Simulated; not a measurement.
Au on the 1x1 (100) surface of rock-salt MgO (cut with top plane Mg + O), one in a 2x2 cell, energies for each (36.2 Å²). Energies are against an atom of fcc Au, without zero-point or thermal terms; each row is named by its start.

Host crystal: rock-salt MgO, with a band gap (PBE, scalar-relativistic without spin-orbit coupling).

Calculation: PBE (plane waves to 420 eV, PAW).

Set-up: 33 atoms, 6.4 Å thick at the start under the adsorbate (thin: gaps and levels are the slab's own); mesh 3x3x1; 0.01 eV smearing; dipole correction on; 16 atoms held, the rest relaxed; each run with such symmetry as its start has, which keeps Au from sliding sideways off the top and hollow sites, so these need not be minima; spin-polarised, no spin-orbit, no U, no dispersion correction.

A negative adsorption energy means that the adsorbate is more stable on the surface than in its reference. Starts that drift may end in the same place. Heights count from the host atoms within 0.3 Å of the top one. The column "bonded to" only counts neighbours by distance, with a longer limit for Mg than for O, and doesn't show chemical bonds.

```
starting site             E_ads (eV)  height (Å)  nearest host atom (Å)  bonded to  change of the vacuum step (eV)  lateral drift (Å)  moment (μB)
------------------------  ----------  ----------  ---------------------  ---------  ------------------------------  -----------------  -----------
top O                           2.21        2.28                 O 2.29   4 Mg + O                            1.38                0.0          1.0
top Mg                          2.63        2.72                Mg 2.73         Mg                            0.72                0.0          1.0
hollow Mg-Mg-O-O                2.43        2.39                 O 2.83       2 Mg                            1.05                0.0          1.0
bridge Mg-O (span 2.1 Å)        2.21        2.27                 O 2.29   4 Mg + O                            1.39                1.1          1.0
```
